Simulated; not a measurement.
Take ZnO in the wurtzite structure (space group P6_3mc, No. 186; a = 3.235 Å, c = 5.211 Å) as the base.

Calculations: r2SCAN (PAW; 500 eV plane waves; without spin-orbit coupling).

Base values:

```
Property                        Value
----------------------------  -------
Gap between the host's bands  1.24 eV
```

Modification: 0.331 holes added to each cell, a density of 7.0×10^21 cm⁻³, with a uniform compensating background at fixed cell and a 300 K Fermi–Dirac width.

**Question.** Predict the new gap between the host's bands.

**Answer.** The gap between the host's bands goes up by 0.27 eV (1.24 eV → 1.51 eV).

**Question.** Estimate the effect on the Fermi level from band edge.

**Answer.** The Fermi level relative to the doped band's edge (positive inside the band; to 0.05 eV) is +0.35 eV.

Carriers are added with a uniform compensating background; total energy and stress of such cells depend on the potential's zero and are not compared; many-body gap narrowing is missing at this level. All runs are without spin polarisation, so whether the holes become magnetic was not tested, nor was stability against distortions.
